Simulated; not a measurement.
**How far PBE-D3(BJ) and r2SCAN+rVV10 part for BaH2, 1 GPa uniaxial compression along z**

The reference is BaH$_{2}$ (space group P-3m1, No. 164; a = 4.0355 Å, c = 3.4588 Å). Axes: x lies along a and z along c of the hexagonal cell.

(Cell as relaxed with PBE-D3(BJ).)

Levels (PAW): PBE-D3(BJ) (420 eV, no SOC); r2SCAN+rVV10 (500 eV, scalar-relativistic without spin-orbit coupling).

Each level relaxes its own structure.

```csv
base,PBE-D3(BJ),r2SCAN+rVV10
volume per atom,16.26 Å³,16.90 Å³
lattice parameter a,4.036 Å,4.089 Å
band gap,0.71 eV,1.15 eV
```

One thing is altered: 1 GPa uniaxial compression along z, with the cell and atoms free to relax against it.

| quantity | PBE-D3(BJ) | r2SCAN+rVV10 |
|---|---|---|
| shift of the gap caused by the change | -0.10 eV | -0.09 eV |
| band gap | 0.61 eV | 1.06 eV |
| electron mass (principal values) | 0.28, 1.4, 1.4 mₑ | 0.29, 1.5, 1.6 mₑ |

PBE-D3(BJ)'s band gap lies 0.45 eV below r2SCAN+rVV10's; the two agree on the shift of the gap caused by the change. Neither level is exact; r2SCAN+rVV10 is the comparison here, not a measurement.

Effective masses come from finite differences of ±0.01 Å⁻¹. Both band edges lie at Γ, where the trigonal symmetry makes the two in-plane electron masses (the larger ones) equal; the split between 1.5 and 1.6 mₑ is numerical. Only the symmetry that the load breaks is released, and stability is untested. The base is a generated model structure; BaH2 need not exist in this form.
